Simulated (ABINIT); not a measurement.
**A short convergence ladder for CdSe (F-43m, 2 atoms in the cell)**

```yaml
crystal:
  lattice:
    - [0.00000, 3.04013, 3.04013]
    - [3.04013, 0.00000, 3.04013]
    - [3.04013, 3.04013, 0.00000]
  atoms:
    - { symbol: Cd, position: [0.00000, 0.00000, 0.00000] }
    - { symbol: Se, position: [0.25000, 0.25000, 0.25000] }
```

Base method: LDA (PW92), PAW (JTH v2.0 LDA PAW) (plane waves; ABINIT).

Base settings: pseudos = [Cd.LDA_PW-JTH.xml, Se.LDA_PW-JTH.xml]; ecut = 20 Ha; pawecutdg = 40 Ha; ixc = 7; occopt = 3; tsmear = 0.01 eV; ngkpt = 5 5 5; nshiftk = 1; shiftk = 0 0 0; potentials = JTH v2.0 LDA PAW.

Core times come from one kind of shared machine, to one figure; runs under 30 s give none.

**The force threshold of a relaxation**

On CdSe (R3m, 2 atoms in the cell): one atom moved by 0.15 angstrom.

In this ladder: ionmov = 3; ntime = 40.

The mesh stays at the base's, so the ladder's end is converged at best in this setting alone.

Only quantities that move along the ladder and can be compared are tabulated. The largest force left is the length of the force vector, while tolmxf is tested on each Cartesian component, so the length can lie somewhat above the threshold. The runs with three steps did the same work, so the spread of their core times is machine noise.

These are the values that this program gave, and no reference: the one-centre exchange-correlation terms come from a truncated expansion.

```csv
tolmxf,largest force left (eV/Å),relaxation steps,core time / last (rough)
0.00389 Ha/bohr,0.0159,3,0.8
0.00194 Ha/bohr,0.0159,3,1.0
0.000972 Ha/bohr,0.0159,3,0.7
0.000583 Ha/bohr,0.0159,3,0.9
0.000389 Ha/bohr,0.0159,3,0.8
0.000194 Ha/bohr,0.0159,3,0.9
9.72e-05 Ha/bohr,0.0001,4,0.9
3.89e-05 Ha/bohr,0.0001,4,1
1.94e-05 Ha/bohr,0.0001,4,1
```

Coarsest tolmxf that holds the largest force left within 0.005 eV/Å of the last step, with all finer ones: 9.72e-05 Ha/bohr; the step before is off by 0.016 eV/Å.

On the base run: the starting cell has typed, rounded lattice constants, without a prior relaxation at this level. Its lattice was rescaled by up to half a per cent.
